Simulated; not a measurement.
## Li: response to strain

The reference is Li (space group R-3m, No. 166; relaxed with 0.1 eV smearing).

```yaml
crystal:
  lattice:
    - [1.52786, 0.88211, 7.50328]
    - [-1.52786, 0.88211, 7.50328]
    - [0.00000, -1.76422, 7.50328]
  atoms:
    - { symbol: Li, position: [0.77776, 0.77776, 0.77776] }
    - { symbol: Li, position: [0.22224, 0.22224, 0.22224] }
    - { symbol: Li, position: [0.00000, 0.00000, 0.00000] }
```

Cartesian axes are those of the cell as printed.

Strains are applied to the cell and any free atomic positions relax; under biaxial strain the out-of-plane vector relaxes too; under stress the whole cell relaxes.

Level of theory: PBEsol (plane waves to 420 eV, PAW, no spin-orbit coupling).

Notes on the quantities. energy relative to the base: free energy F.

```tsv
change	energy relative to the base	volume per atom
base	0 meV/atom	20.22 Å³
biaxial strain −2.27 %, plane normal [001], relaxed out of plane	+2.2 meV/atom	19.49 Å³
isotropic strain −2.42 %	+4.8 meV/atom	18.79 Å³
uniaxial strain ε_zz = +2.02 %	+0.7 meV/atom	20.63 Å³
uniaxial stress, 3 GPa tension along z	+20 meV/atom	22.11 Å³
uniaxial stress, 8 GPa compression along z	+118 meV/atom	17.23 Å³
```

Stability under load was not tested beyond the relaxation. Under uniaxial stress, 8 GPa compression along z atoms moved by over 0.3 Å (layers or molecules slid or turned), so the response is not a plain elastic one. Under uniaxial stress, 8 GPa compression along z the cell changed shape so far that it is another structure. This is not the structure that Li has at room temperature and ambient pressure.

The program is a code for electronic structure.
